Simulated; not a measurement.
## A computed series for KBr: response to strain

The parent structure is KBr in the rock salt structure (space group Fm-3m, No. 225).

```
KBr
1.0
    0.00000     3.35273     3.35273
    3.35273     0.00000     3.35273
    3.35273     3.35273     0.00000
K Br
1 1
Direct
  0.00000   0.00000   0.00000
  0.50000   0.50000   0.50000
```

Cartesian axes are those of the cell as printed.

Strains are applied to the cell and any free atomic positions relax; under biaxial strain the out-of-plane vector relaxes too.

Calculations: PBE (plane waves to 420 eV, PAW, without spin-orbit coupling).

Candidates:
(a) biaxial strain +0.50 %, plane normal [001], relaxed out of plane
(b) biaxial strain −1.50 %, plane normal [001], relaxed out of plane
(c) biaxial strain +1.50 %, plane normal [001], relaxed out of plane
(d) biaxial strain −1.00 %, plane normal [001], relaxed out of plane

Notes on the quantities. in-plane stress: mean in-plane stress (compression positive).

**Question.** Order them by in-plane stress, highest first.

**Answer.** (b) biaxial strain −1.50 %, plane normal [001], relaxed out of plane (+0.6 GPa), (d) biaxial strain −1.00 %, plane normal [001], relaxed out of plane (+0.4 GPa), (a) biaxial strain +0.50 %, plane normal [001], relaxed out of plane (-0.2 GPa), (c) biaxial strain +1.50 %, plane normal [001], relaxed out of plane (-0.5 GPa)

Whether these cells are dynamically stable was not tested.

The program is a code for electronic structure.
